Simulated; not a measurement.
Subject: the energy change from cell B to cell A (N taken out, in a slab cell with nine atoms a plane). Reaction: cell B → cell A + 1/2 N2 (gas). A negative value means that the right-hand side lies lower.

Cell A: a stack of composition C36H9N26Si36Ti27 on the in-plane vectors of TiN (rock salt, Fm-3m) (111), but not a cut of that crystal, 134 atoms, hexagonal cell of 9.01 Å (70.3 Å²), symmetry P3m1, 17.3 Å thick under 16 Å of vacuum, so it may be strained; planes from bottom to top: H9 | Si9 | C9 | Si9 | C9 | Si9 | C9 | Si9 | C9 | Ti9 | N8 | Ti9 | N9 | Ti9 | N9, its two faces unlike (dipole correction applied); a model cell; spin state with PBE: no moments, k-point mesh 3×3×1.
```xyz
134
Lattice="9.0093 0.0000 0.0000 -4.5047 7.8023 0.0000 0.0000 0.0000 33.1979" Properties=species:S:1:pos:R:3 pbc="T T T"
Si     1.3671     0.7953    16.9379
Si    -0.1334     1.6568    11.8280
Si     8.8775    -0.0762    14.3760
Si     8.8751    -0.0771     9.2883
C      1.3674     0.7932    15.0371
C     -0.1336     1.6567     9.9331
C      8.8769    -0.0768    12.4874
C      8.8728    -0.0822    17.5936
H      8.8730    -0.0766     7.7880
Si    -0.1293     3.3871    16.9379
Si    -1.6353     4.2572    11.8258
Si     7.3759     2.5247    14.3760
Si     7.3739     2.5231     9.2883
C     -0.1309     3.3884    15.0371
C     -1.6352     4.2573     9.9311
C      7.3750     2.5245    12.4874
C      7.3683     2.5236    17.5936
H      7.3732     2.5210     7.7880
Si    -1.6376     5.9899    16.9154
Si    -3.1370     6.8583    11.8258
Si     5.8721     5.1241    14.3701
Si     5.8724     5.1243     9.2866
C     -1.6361     5.9908    15.0220
C     -3.1369     6.8583     9.9311
C      5.8723     5.1242    12.4830
C      5.8716     5.1238    17.5918
H      5.8725     5.1244     7.7864
Si     4.3720     0.7882    16.9147
Si     2.8687     1.6568    11.8280
Si     2.8667    -0.0762    14.3760
Si     2.8698    -0.0770     9.2883
C      4.3694     0.7901    15.0222
C      2.8691     1.6567     9.9331
C      2.8677    -0.0768    12.4874
C      2.8706    -0.0822    17.5936
H      2.8720    -0.0765     7.7880
Si     2.8635     3.3871    16.9380
Si     1.3677     4.2568    11.8280
Si     1.3674     2.5233    14.3786
Si     1.3678     2.5235     9.2881
C      2.8657     3.3883    15.0371
C      1.3678     4.2571     9.9331
C      1.3676     2.5234    12.4892
C      1.3670     2.5231    17.6540
H      1.3679     2.5236     7.7878
Si     1.3670     5.9929    16.9147
Si    -0.1347     6.8576    11.8293
Si    -0.1342     5.1215    14.3760
Si    -0.1334     5.1246     9.2883
C      1.3674     5.9898    15.0222
C     -0.1341     6.8579     9.9344
C     -0.1342     5.1226    12.4874
C     -0.1374     5.1279    17.5936
H     -0.1318     5.1262     7.7880
Si     7.3715     0.7882    16.9145
Si     5.8723     1.6574    11.8294
Si     5.8721    -0.0775    14.3732
Si     5.8724    -0.0772     9.2906
C      7.3747     0.7901    15.0221
C      5.8724     1.6570     9.9344
C      5.8723    -0.0773    12.4864
C      5.8717    -0.0776    17.5796
H      5.8726    -0.0771     7.7903
Si     5.8717     3.3918    16.9155
Si     4.3706     4.2572    11.8258
Si     4.3683     2.5247    14.3761
Si     4.3709     2.5231     9.2883
C      5.8721     3.3907    15.0221
C      4.3708     4.2573     9.9311
C      4.3695     2.5245    12.4874
C      4.3751     2.5236    17.5937
H      4.3717     2.5210     7.7880
Si     4.3717     5.9899    16.9155
Si     2.8700     6.8576    11.8294
Si     2.8690     5.1215    14.3761
Si     2.8690     5.1246     9.2883
C      4.3709     5.9908    15.0221
C      2.8697     6.8579     9.9344
C      2.8695     5.1226    12.4874
C      2.8715     5.1279    17.5937
H      2.8676     5.1262     7.7880
N      1.3663     0.7873    25.1154
N     -0.1103     1.6702    22.7826
Ti     1.3662     2.5226    24.3494
Ti     1.3665     0.6973    21.7507
Ti    -0.1741     1.6333    19.2005
N     -0.1366     3.3903    25.1154
N     -1.6343     4.2555    22.8071
N     -0.1212     5.1155    20.4439
Ti    -0.1370     5.1281    24.3504
Ti    -0.2144     3.4355    21.7507
Ti    -1.6189     4.2467    19.2418
N     -1.6437     5.9864    25.1156
N     -3.1380     6.8599    22.8071
N     -1.6367     7.7404    20.4439
Ti    -1.6336     7.7203    24.3504
Ti    -1.6129     6.0042    21.6308
Ti    -3.1379     6.8777    19.2418
N      4.3723     0.7871    25.1056
N      2.8431     1.6703    22.7824
N      4.3559     2.5152    20.4440
Ti     4.3744     2.5217    24.3501
Ti     4.3643     0.7920    21.6443
Ti     2.9078     1.6331    19.2005
N      2.8692     3.3904    25.1151
N      1.3665     4.2279    22.7824
N      2.8546     5.1155    20.4440
Ti     2.8695     5.1282    24.3501
Ti     2.9475     3.4356    21.7506
Ti     1.3667     4.3024    19.2005
N      1.3662     5.9938    25.1056
N     -0.1363     6.8567    22.8056
N      1.3666     7.7244    20.4434
Ti     1.3662     7.7241    24.3052
Ti     1.3665     5.9844    21.6443
Ti    -0.1371     6.8562    19.2327
N      7.3695     0.7871    25.1059
N      5.8711     1.6572    22.8056
N      7.3868     2.5152    20.4440
Ti     7.3674     2.5216    24.3503
Ti     7.3780     0.7920    21.6445
Ti     5.8715     1.6587    19.2327
N      5.8709     3.3976    25.1155
N      4.3676     4.2555    22.8069
N      5.8712     5.1236    20.4316
Ti     5.8710     5.1235    24.3234
Ti     5.8712     3.3625    21.6309
Ti     4.3525     4.2468    19.2419
N      4.3763     5.9863    25.1155
N      2.8692     6.8566    22.8056
N      4.3700     7.7404    20.4440
Ti     4.3659     7.7204    24.3503
Ti     4.3460     6.0041    21.6309
Ti     2.8706     6.8563    19.2327
```

Cell B: a stack of composition C36H9N27Si36Ti27 on the in-plane vectors of TiN (rock salt, Fm-3m) (111), but not a cut of that crystal, 135 atoms, hexagonal cell of 9.01 Å (70.3 Å²), symmetry P3m1, 17.3 Å thick under 16 Å of vacuum, so it may be strained; planes from bottom to top: H9 | Si9 | C9 | Si9 | C9 | Si9 | C9 | Si9 | C9 | Ti9 | N9 | Ti9 | N9 | Ti9 | N9, its two faces unlike (dipole correction applied); a model cell; spin state with PBE: run without spin, k-point mesh 3×3×1.
```
CELL_PARAMETERS angstrom
      9.00931     0.00000     0.00000
     -4.50466     7.80229     0.00000
      0.00000     0.00000    33.19786
ATOMIC_POSITIONS crystal
  Si 0.20211 0.10106 0.50961
  Si 0.09117 0.21225 0.35613
  Si 0.97999 0.99000 0.43286
  Si 0.98010 0.99005 0.27964
  C  0.20221 0.10110 0.45251
  C  0.09121 0.21227 0.29905
  C  0.98005 0.99003 0.37599
  C  0.97988 0.98994 0.52997
  H  0.98011 0.99006 0.23445
  Si 0.20211 0.43439 0.50961
  Si 0.09117 0.54559 0.35613
  Si 0.97999 0.32333 0.43286
  Si 0.98010 0.32338 0.27964
  C  0.20221 0.43444 0.45251
  C  0.09121 0.54560 0.29905
  C  0.98005 0.32336 0.37599
  C  0.97988 0.32327 0.52997
  H  0.98011 0.32339 0.23445
  Si 0.20211 0.76772 0.50961
  Si 0.09117 0.87892 0.35613
  Si 0.97999 0.65666 0.43286
  Si 0.98010 0.65672 0.27964
  C  0.20221 0.76777 0.45251
  C  0.09121 0.87894 0.29905
  C  0.98005 0.65669 0.37599
  C  0.97988 0.65661 0.52997
  H  0.98011 0.65672 0.23445
  Si 0.53544 0.10106 0.50961
  Si 0.42450 0.21225 0.35613
  Si 0.31333 0.99000 0.43286
  Si 0.31343 0.99005 0.27964
  C  0.53554 0.10110 0.45251
  C  0.42454 0.21227 0.29905
  C  0.31339 0.99003 0.37599
  C  0.31321 0.98994 0.52997
  H  0.31345 0.99006 0.23445
  Si 0.53544 0.43439 0.50961
  Si 0.42450 0.54559 0.35613
  Si 0.31333 0.32333 0.43286
  Si 0.31343 0.32338 0.27964
  C  0.53554 0.43444 0.45251
  C  0.42454 0.54560 0.29905
  C  0.31339 0.32336 0.37599
  C  0.31321 0.32327 0.52997
  H  0.31345 0.32339 0.23445
  Si 0.53544 0.76772 0.50961
  Si 0.42450 0.87892 0.35613
  Si 0.31333 0.65666 0.43286
  Si 0.31343 0.65672 0.27964
  C  0.53554 0.76777 0.45251
  C  0.42454 0.87894 0.29905
  C  0.31339 0.65669 0.37599
  C  0.31321 0.65661 0.52997
  H  0.31345 0.65672 0.23445
  Si 0.86878 0.10106 0.50961
  Si 0.75784 0.21225 0.35613
  Si 0.64666 0.99000 0.43286
  Si 0.64676 0.99005 0.27964
  C  0.86887 0.10110 0.45251
  C  0.75787 0.21227 0.29905
  C  0.64672 0.99003 0.37599
  C  0.64655 0.98994 0.52997
  H  0.64678 0.99006 0.23445
  Si 0.86878 0.43439 0.50961
  Si 0.75784 0.54559 0.35613
  Si 0.64666 0.32333 0.43286
  Si 0.64676 0.32338 0.27964
  C  0.86887 0.43444 0.45251
  C  0.75787 0.54560 0.29905
  C  0.64672 0.32336 0.37599
  C  0.64655 0.32327 0.52997
  H  0.64678 0.32339 0.23445
  Si 0.86878 0.76772 0.50961
  Si 0.75784 0.87892 0.35613
  Si 0.64666 0.65666 0.43286
  Si 0.64676 0.65672 0.27964
  C  0.86887 0.76777 0.45251
  C  0.75787 0.87894 0.29905
  C  0.64672 0.65669 0.37599
  C  0.64655 0.65661 0.52997
  H  0.64678 0.65672 0.23445
  N  0.20180 0.10090 0.75665
  N  0.09078 0.21206 0.68704
  N  0.31307 0.32320 0.61593
  Ti 0.31290 0.32311 0.73345
  Ti 0.20190 0.10095 0.65285
  Ti 0.09090 0.21212 0.57955
  N  0.20180 0.43423 0.75665
  N  0.09078 0.54539 0.68704
  N  0.31307 0.65653 0.61593
  Ti 0.31290 0.65645 0.73345
  Ti 0.20190 0.43428 0.65285
  Ti 0.09090 0.54545 0.57955
  N  0.20180 0.76757 0.75665
  N  0.09078 0.87872 0.68704
  N  0.31307 0.98987 0.61593
  Ti 0.31290 0.98978 0.73345
  Ti 0.20190 0.76762 0.65285
  Ti 0.09090 0.87878 0.57955
  N  0.53513 0.10090 0.75665
  N  0.42411 0.21206 0.68704
  N  0.64640 0.32320 0.61593
  Ti 0.64623 0.32311 0.73345
  Ti 0.53523 0.10095 0.65285
  Ti 0.42423 0.21212 0.57955
  N  0.53513 0.43423 0.75665
  N  0.42411 0.54539 0.68704
  N  0.64640 0.65653 0.61593
  Ti 0.64623 0.65645 0.73345
  Ti 0.53523 0.43428 0.65285
  Ti 0.42423 0.54545 0.57955
  N  0.53513 0.76757 0.75665
  N  0.42411 0.87872 0.68704
  N  0.64640 0.98987 0.61593
  Ti 0.64623 0.98978 0.73345
  Ti 0.53523 0.76762 0.65285
  Ti 0.42423 0.87878 0.57955
  N  0.86846 0.10090 0.75665
  N  0.75745 0.21206 0.68704
  N  0.97973 0.32320 0.61593
  Ti 0.97956 0.32311 0.73345
  Ti 0.86856 0.10095 0.65285
  Ti 0.75756 0.21212 0.57955
  N  0.86846 0.43423 0.75665
  N  0.75745 0.54539 0.68704
  N  0.97973 0.65653 0.61593
  Ti 0.97956 0.65645 0.73345
  Ti 0.86856 0.43428 0.65285
  Ti 0.75756 0.54545 0.57955
  N  0.86846 0.76757 0.75665
  N  0.75745 0.87872 0.68704
  N  0.97973 0.98987 0.61593
  Ti 0.97956 0.98978 0.73345
  Ti 0.86856 0.76762 0.65285
  Ti 0.75756 0.87878 0.57955
```

Reference: an isolated N2 molecule (singlet) in a box of 11 × 11 × 13 Å.

Plane-wave PAW calculations with the program, its default PAW set, cutoff 420 eV, 500 eV for r2SCAN. The structures are at rest with PBE, within the held lattices; other levels are single points on them. Neutral cells; Fermi-Dirac smearing of at most 0.05 eV in the solids, energies taken to zero width. The lattices are those relaxed with PBE or held as stated, so at other levels the solids can be strained, which adds to the spread. Larger cells are relaxed from a start prepared with the learned potential CHGNet, on a coarser mesh till forces fall under 0.03 eV/Å, which some starts already meet. A dispersion term (D3(BJ), or D4 for r2SCAN) was computed beside these levels and is taken off wherever the name lacks it. Static lattices, no vibrational contributions. Cells are local rest points, mostly with their start's symmetry. Values are for these cell sizes. Cell A has symmetry P3m1 and got no random move, so less symmetric positions, which may lie lower, weren't tried. Cell B has symmetry P3m1 and got no random move, so less symmetric positions, which may lie lower, weren't tried.

Question: What is the computed value (PBE)?

Answer: 3.17 eV, for cell B → cell A + 1/2 N2 (gas).

Question: List the value at the remaining levels and say how far they part.

Answer: 
```tsv
Method	value (eV)	less PBE
r2SCAN	3.73	0.56
```

The levels span 0.56 eV, from PBE (3.17) to r2SCAN (3.73).
